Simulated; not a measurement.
The parent structure is KMgF3 in the cubic perovskite structure (space group Pm-3m, No. 221; a = 3.991 Å). Axes: x, y, z lie along the cube axes.

Method: DFT with PBEsol, PAW potentials and a 420 eV plane-wave cutoff, no SOC.

It is then changed as follows: an isotropic linear strain of −0.60 %; the atoms relax in the strained cell.

Problem. Predict the stress tensor and what it implies for the stiffness.

Solution. Stress of the strained cell less that of the base (GPa, compression positive):
```
   1.36    0.00    0.00
   0.00    1.36    0.00
   0.00    0.00    1.36
```

Then B = −ΔP/(ΔV/V₀) with ΔV/V₀ = -0.0179 gives secant stiffness values (nonlinear terms included at this strain): B ≈ 76 GPa.

Stability against distortions was not tested.
